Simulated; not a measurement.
The reference is NaCl in the rock salt structure (space group Fm-3m, No. 225; a = 5.696 Å). Axes: x, y, z lie along the cube axes.

Level of theory: plane-wave PAW DFT at the PBE level (unnamed code 420 eV), without spin-orbit coupling.

Perturbation: an isotropic linear strain of +0.50 %, atoms relaxed at fixed cell.

Task: Predict the stress tensor and what it implies for the stiffness.

Result: Stress of the strained cell less that of the base (GPa, compression positive):
```
  -0.34    0.00    0.00
   0.00   -0.34    0.00
   0.00    0.00   -0.34
```

Then B = −ΔP/(ΔV/V₀) with ΔV/V₀ = 0.0151 gives secant stiffness values (nonlinear terms included at this strain): B ≈ 23 GPa.

Whether these cells are dynamically stable was not tested.
